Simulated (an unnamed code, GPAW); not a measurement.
An unnamed-code input for a self-consistent single point of FeO (P1, 2 atoms in the cell) (DFT, PBEsol, plane waves, default PAW files made with PBE):

Unnamed-code input:
```yaml
crystal:
  lattice:
    - [0.000000, 2.131215, 2.131215]
    - [2.131215, 0.000000, 2.131215]
    - [2.131215, 2.131215, 0.000000]
  atoms:
    - { symbol: Fe, position: [0.006757, 0.002670, -0.005940], spin: 4.0 }
    - { symbol: O, position: [0.493243, 0.497330, 0.505940] }
kpoints:
  mp_grid:
    grid: [7, 7, 7]
hamiltonian:
  xc: pbesol
  pseudopotentials:
    kind: paw
magnetization:
  spin_polarized: true
scf:
  occupations:
    method: fermi_dirac
    width: 0.136
output:
  forces: true
  eigenvalues: true
  stress: true
```

Question: Give the GPAW input for the same structure, mesh, smearing and functional.

Answer: One input that does it (others would too):

```python
from ase import Atoms
from ase.units import GPa
from gpaw import GPAW

atoms = Atoms(['Fe', 'O'],
              cell=[[0.000000, 2.131215, 2.131215],
                    [2.131215, 0.000000, 2.131215],
                    [2.131215, 2.131215, 0.000000]],
              scaled_positions=[[0.006757, 0.002670, -0.005940],
                                [0.493243, 0.497330, 0.505940]],
              pbc=True)

atoms.set_initial_magnetic_moments([4.0, 0.0])

calc = GPAW(spinpol=True,
            mode={'name': 'pw', 'ecut': 950},
            xc='PBEsol',
            kpts=(7, 7, 7),
            occupations={'name': 'fermi-dirac', 'width': 0.136},
            nbands=-6,
            convergence={'forces': 0.001},
            symmetry={'symmorphic': False, 'tolerance': 0.0005},
            maxiter=100)

atoms.calc = calc

energy = atoms.get_potential_energy()
print('Energy (eV):', round(energy, 6))
forces = atoms.get_forces()
print('Forces (eV/Ang):')
print(forces.round(5))
stress = atoms.get_stress()
print('Stress (GPa, Voigt):', (stress / GPa).round(4))
```

Basis settings and potentials, where a program has them, do not carry over. This input uses DFT PBEsol, plane waves, GPAW PAW datasets PBEsol (made by gpaw-setup).

The starting cell comes from a database of computed structures (which also holds hypothetical and non-ambient phases and stackings), without a prior relaxation at this level. Its atoms were displaced at random from the sites of space group no. 225.
